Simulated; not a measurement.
Consider the following.

```
CELL_PARAMETERS angstrom
      0.04018     3.28883     3.28883
      3.28883     0.04018     3.28883
      3.28883     3.28883     0.04018
ATOMIC_POSITIONS crystal
  In 0.00100 0.00100 0.00100
  Sb 0.24900 0.24900 0.24900
```

Computed with PBEsol, rigid bands (plane waves, PAW, scalar-relativistic). Condition of this run: uniaxial stress along [111] of -1 GPa (compression positive) (the target of the relaxation). How the cell was made: cell and atoms relaxed with PBEsol, then loaded as said.

Task: Is this a good metal at this level?

Result: No. No gap shows, but r2SCAN opens one on the same cell, so the missing gap may be the functional's error (that test had no spin-orbit coupling). N(E_F) = 0.0048 states/eV a cell at 300 K and the Drude plasma energy along each cubic axis is 0.194 eV (12×12×12 k-mesh), far under that of a simple or noble metal.

Spin-orbit coupling is left out; it can open or close a small gap.
